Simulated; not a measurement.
## Carrier doping in AlN

The parent structure is AlN in the zinc blende structure (space group F-43m, No. 216; a = 4.4032 Å).

Carriers are added at fixed cell with a uniform background; the Fermi–Dirac width is that of 300 K.

Levels (PAW): PBE (420 eV, without spin-orbit coupling); PBEsol (420 eV, scalar-relativistic without spin-orbit coupling).

The base cell above is that of PBE; each level relaxes its own structures.

Notes on the quantities. Fermi level from band edge: Fermi level relative to the doped band's edge (positive inside the band; to 0.05 eV).

```tsv
case	Fermi level from band edge, PBE	Fermi level from band edge, PBEsol
electrons 7.0×10^20 cm⁻³	+0.35 eV	+0.35 eV
electrons 2.0×10^21 cm⁻³	+0.65 eV	+0.65 eV
electrons 5.0×10^21 cm⁻³	+1.10 eV	…
electrons 2.0×10^22 cm⁻³	+2.20 eV	…
holes 7.0×10^20 cm⁻³	0.00 eV	…
holes 2.0×10^21 cm⁻³	+0.05 eV	…
holes 5.0×10^21 cm⁻³	+0.15 eV	+0.15 eV
holes 2.0×10^22 cm⁻³	+0.40 eV	+0.40 eV
```

Task: Some entries are withheld; estimate them.

Result: 
- electrons 5.0×10^21 cm⁻³, Fermi level from band edge, PBEsol: +1.10 eV
- electrons 2.0×10^22 cm⁻³, Fermi level from band edge, PBEsol: +2.25 eV
- holes 7.0×10^20 cm⁻³, Fermi level from band edge, PBEsol: 0.00 eV
- holes 2.0×10^21 cm⁻³, Fermi level from band edge, PBEsol: +0.05 eV

The two levels differ by at most about 0.05 eV. They put the cases in the same order.

Carriers are added with a uniform compensating background; total energy and stress of such cells depend on the potential's zero and are not compared; many-body gap narrowing is missing at this level. Stability against distortions was not tested. This is not the structure that AlN has at room temperature and ambient pressure.
